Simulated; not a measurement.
**Response to strain in Mg2Ge**

Start from Mg2Ge in the anti-fluorite structure (space group Fm-3m, No. 225; a = 6.364 Å). Axes: x, y, z lie along the cube axes.

Strains are applied to the cell and any free atomic positions relax.

Method: Kohn–Sham DFT with the PBEsol functional, run with PAW and 420 eV plane waves, scalar-relativistic without spin-orbit coupling.

Notes on the quantities. energy relative to the base: free energy F; pressure: mean of the normal stresses, compression positive.

```tsv
variant	band gap	energy relative to the base	pressure	volume per atom
base	0.08 eV	0 meV/atom	0.0 GPa	21.48 Å³
uniaxial strain ε_zz = −3.00 %	zero	+7.1 meV/atom	1.7 GPa	20.84 Å³
uniaxial strain ε_zz = −2.00 %	zero	+3.1 meV/atom	1.1 GPa	21.05 Å³
uniaxial strain ε_zz = −1.50 %	zero	+1.7 meV/atom	0.8 GPa	21.16 Å³
uniaxial strain ε_zz = −1.00 %	zero	+0.8 meV/atom	0.5 GPa	21.27 Å³
uniaxial strain ε_zz = +0.50 %	0.07 eV	+0.2 meV/atom	-0.26 GPa	21.59 Å³
uniaxial strain ε_zz = +1.00 %	0.06 eV	+0.7 meV/atom	-0.51 GPa	21.70 Å³
uniaxial strain ε_zz = +1.50 %	0.05 eV	+1.7 meV/atom	-0.75 GPa	21.81 Å³
uniaxial strain ε_zz = +2.00 %	zero	+2.9 meV/atom	-1.0 GPa	21.91 Å³
uniaxial strain ε_zz = +2.50 %	zero	+4.5 meV/atom	-1.2 GPa	22.02 Å³
```

Whether these cells are dynamically stable was not tested. The final runs are not spin-polarised. Gaps under 0.05 eV, about the width of the smearing, are given as zero. The zero or small gap of Mg2Ge can change with the level of theory.
